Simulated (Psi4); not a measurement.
Psi4 1.11, WB97X/def2-svpd: Mo(O)2(OMe)(SH) (C[O][Mo](=[O])(=[O])[SH]), 10 atoms. The geometry is a generated start, not checked to be a minimum at this level.

```yaml
task: gradient
method: wb97x
basis: def2-svpd
memory: 7 GB
scf_type: df (default)
guess: auto, which took SAD (default)
diis_max_vecs: 10 (default)
scf_initial_accelerator: adiis (default)
e_convergence: 1e-08 (default)
d_convergence: 1e-08 (default)
effective_core_potentials: those of the basis set, past Kr
basis functions (reference run): 182
grid points (reference run): 1831802
```

```xyz
10

Mo     0.5205     1.0569     0.5658
O      0.9385     2.4100    -0.2528
O      1.2521     0.7564     1.9983
O      0.2240    -0.3382    -0.4103
C      0.0871    -1.4279    -1.2614
H     -0.1909    -1.0852    -2.2680
H      1.0376    -1.9755    -1.3108
H     -0.6924    -2.0984    -0.8744
S     -1.6142     1.6809     1.3237
H     -1.5625     1.0210     2.4899
```
Charge 0, spin multiplicity 1.

Yardstick: the run with dft_radial_points = 200, dft_spherical_points = 974, dft_pruning_scheme = none (default), which is not proven converged either. Single runs; times are not shown.

Settings tried, all else as in the reference:
- dft_radial_points = 75 (default), dft_spherical_points = 302 (default), dft_pruning_scheme = robust
- dft_radial_points = 75 (default), dft_spherical_points = 302 (default), dft_pruning_scheme = treutler
- dft_radial_points = 75 (default), dft_spherical_points = 302 (default)
- dft_radial_points = 50, dft_spherical_points = 194
- dft_radial_points = 99, dft_spherical_points = 590
- dft_radial_points = 99, dft_spherical_points = 590, dft_pruning_scheme = treutler
- dft_radial_points = 75 (default), dft_spherical_points = 434
- dft_radial_points = 25, dft_spherical_points = 50
- dft_radial_points = 99, dft_spherical_points = 590, dft_pruning_scheme = robust
- dft_radial_points = 150, dft_spherical_points = 770
- dft_radial_points = 35, dft_spherical_points = 110

### Question
Which of these stay within 1.0 meV/atom in energy, 10 meV/Å in forces (largest component) of the reference run?

### Answer
Within it: dft_radial_points = 150, dft_spherical_points = 770. Outside: dft_radial_points = 99, dft_spherical_points = 590, dft_pruning_scheme = robust; dft_radial_points = 99, dft_spherical_points = 590; dft_radial_points = 99, dft_spherical_points = 590, dft_pruning_scheme = treutler; dft_radial_points = 75 (default), dft_spherical_points = 302 (default); dft_radial_points = 75 (default), dft_spherical_points = 302 (default), dft_pruning_scheme = robust; dft_radial_points = 75 (default), dft_spherical_points = 302 (default), dft_pruning_scheme = treutler; dft_radial_points = 75 (default), dft_spherical_points = 434; dft_radial_points = 50, dft_spherical_points = 194; dft_radial_points = 35, dft_spherical_points = 110; dft_radial_points = 25, dft_spherical_points = 50.

```json
[
 {"setting": "the reference", "grid points": "1831802", "energy against the reference": "—", "difference in forces (largest component)": "—"},
 {"setting": "dft_radial_points = 150, dft_spherical_points = 770", "grid points": "1091629", "energy against the reference": "+0.022 meV/atom", "difference in forces (largest component)": "5.3 meV/Å"},
 {"setting": "dft_radial_points = 99, dft_spherical_points = 590, dft_pruning_scheme = robust", "grid points": "405368", "energy against the reference": "+0.90 meV/atom", "difference in forces (largest component)": "32 meV/Å"},
 {"setting": "dft_radial_points = 99, dft_spherical_points = 590", "grid points": "554832", "energy against the reference": "+0.90 meV/atom", "difference in forces (largest component)": "32 meV/Å"},
 {"setting": "dft_radial_points = 99, dft_spherical_points = 590, dft_pruning_scheme = treutler", "grid points": "317024", "energy against the reference": "+1.1 meV/atom", "difference in forces (largest component)": "33 meV/Å"},
 {"setting": "dft_radial_points = 75 (default), dft_spherical_points = 302 (default)", "grid points": "215983", "energy against the reference": "+11 meV/atom", "difference in forces (largest component)": "110 meV/Å"},
 {"setting": "dft_radial_points = 75 (default), dft_spherical_points = 302 (default), dft_pruning_scheme = robust", "grid points": "155417", "energy against the reference": "+11 meV/atom", "difference in forces (largest component)": "110 meV/Å"},
 {"setting": "dft_radial_points = 75 (default), dft_spherical_points = 302 (default), dft_pruning_scheme = treutler", "grid points": "129281", "energy against the reference": "+12 meV/atom", "difference in forces (largest component)": "110 meV/Å"},
 {"setting": "dft_radial_points = 75 (default), dft_spherical_points = 434", "grid points": "310300", "energy against the reference": "+11 meV/atom", "difference in forces (largest component)": "120 meV/Å"},
 {"setting": "dft_radial_points = 50, dft_spherical_points = 194", "grid points": "93912", "energy against the reference": "+3.3 meV/atom", "difference in forces (largest component)": "140 meV/Å"},
 {"setting": "dft_radial_points = 35, dft_spherical_points = 110", "grid points": "37409", "energy against the reference": "−11 meV/atom", "difference in forces (largest component)": "260 meV/Å"},
 {"setting": "dft_radial_points = 25, dft_spherical_points = 50", "grid points": "12163", "energy against the reference": "+23 meV/atom", "difference in forces (largest component)": "470 meV/Å"}
]
```

Total energies are compared; such shifts often cancel in part in energy differences. The gradients leave out the derivatives of the grid weights. No test of the SCF solution's stability was run. The tolerance is a choice made for this comparison.
